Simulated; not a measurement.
Take Sr in the fcc (Cu type) structure (space group Fm-3m, No. 225; a = 6.0289 Å) as the base. Axes: x, y, z lie along the cube axes.

Computed with PBE, spin-orbit coupling left out.

Before the change:

The pressure is 0.0 GPa, the shortest interatomic distance is 426.3 pm and the band gap is zero.

Modification: uniaxial strain ε_zz = −2.00 %, all other strain components held at zero, atoms relaxed at fixed cell.

What does the calculation give for the energy relative to the base, pressure, shortest interatomic distance and band gap after the change?

The energy grows by 1.1 meV/atom; the pressure (mean of the normal stresses, compression positive) goes from zero to 0.2 GPa; the shortest interatomic distance decreases by 4.2 pm, from 426.3 pm to 422.1 pm; the band gap is still zero.

Whether these cells are dynamically stable was not tested.
